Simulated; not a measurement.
Effect of Sc on a Ti site, symmetric start (arrangement A) on TiS2

Start from a 12-atom supercell of TiS$_{2}$ in the CdI2 type structure (space group P-3m1, No. 164; a = 3.410 Å, c = 5.741 Å; layered, stacked along the Cartesian z axis) at its relaxed geometry.

Modification: a neutral Sc on a Ti site, symmetric start (arrangement A), atoms relaxed at fixed cell.

Method: r2SCAN+rVV10, without spin-orbit coupling. k-mesh 8×8×8 (Γ-centred); smearing 0.01 eV (Fermi–Dirac).

```yaml
pressure: 1.7 GPa (base 0.0 GPa)
energy_gained_by_relaxation: 0.29 eV
largest_displacement_of_a_host_atom_from_its_site_in_the_perfect_cell: 0.09 Å
mean_distance_from_the_defect_site_to_its_nearest_host_atoms: 4.73 bohr (base 4.57 bohr)
```

The magnetic state is the one reached from the starting moments; the real material's order can differ, and small cells can't hold many antiferromagnetic ones. In so small a cell the defect repeats every few ångströms: this is an ordered compound, not a dilute defect. The defect started on the symmetric site and kept its symmetry, so it may sit on a saddle. Starting moments died away, wholly or in part, for Sc on a Ti site; another magnetic solution may exist. Spin-polarised in the final run: Sc on a Ti site; the other runs are not. The defect cell is spin-polarised and ends with 0.0 μB.
